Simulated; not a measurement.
Subject: the energy of one form of TaNO over another. The value is E(A) − E(B), in meV per atom.

A: TaNO (Pca2₁), 12 atoms in the cell; this is a structure built by hand that this text hasn't matched to a measured one, k-point mesh 8×8×8 on the run's own vectors.
```
TaNO
1.0
    0.00000     4.90323     0.00000
    0.00000     0.00000     5.03091
    5.15619     0.00000     0.00000
Ta O N
4 4 4
Direct
  0.28438   0.23941   0.02833
  0.71562   0.73941   0.97167
  0.71562   0.23941   0.52833
  0.28438   0.73941   0.47167
  0.06575   0.12233   0.37162
  0.93425   0.62233   0.62838
  0.93425   0.12233   0.87162
  0.06575   0.62233   0.12838
  0.54016   0.99425   0.23265
  0.45984   0.49425   0.76735
  0.45984   0.99425   0.73265
  0.54016   0.49425   0.26735
```

B: TaNO (P2₁/c), 12 atoms in the cell, k-point mesh 8×8×8 on the run's own vectors.
```xyz
12
Lattice="5.0043 0.0000 -0.0069 0.0000 5.0621 0.0000 -0.8742 0.0000 5.1482" Properties=species:S:1:pos:R:3 pbc="T T T"
Ta     0.8432     2.2987     3.6849
Ta     3.2870     2.7635     1.4563
Ta     2.8499     4.8297     4.0304
Ta     1.2803     0.2324     1.1108
N      1.3647     3.7665     5.0365
N      2.7654     1.2956     0.1047
N      2.3283     1.2354     2.6788
N      1.8018     3.8267     2.4624
O      0.0073     1.6458     1.7889
O      4.1229     3.4163     3.3524
O      4.5599     4.1769     0.7783
O     -0.4298     0.8853     4.3630
```

Plane-wave PAW calculations with the program, its default PAW set, cutoff 420 eV, 500 eV for r2SCAN. The structures are at rest with PBE; other levels are single points on them. HSE06 runs on coarser k-point meshes, mended by the PBE difference between the two meshes. Neutral cells; Fermi-Dirac smearing of at most 0.05 eV in the solids, energies taken to zero width. The lattices are those relaxed with PBE, so at other levels the solids can be strained, which adds to the spread. A dispersion term (D3(BJ), or D4 for r2SCAN) was computed beside these levels and is taken off wherever the name lacks it. Nuclei at rest; no vibrational terms. The structures are the rest points that the relaxations reached, not proven lowest. The runs are scalar-relativistic, without spin-orbit coupling. No phonons were computed, so the higher form may be unstable once its symmetry is let go.

Give the value at the level r2SCAN.

60 meV/atom for A less B, so TaNO (P2₁/c) (B) lies lower.

What do the other levels give, and how wide is the spread?


```json
[
 {"Level": "HSE06", "value (meV/atom)": "64", "less r2SCAN": "4"}
]
```

The levels shown span 4 meV/atom, from r2SCAN (60) to HSE06 (64).
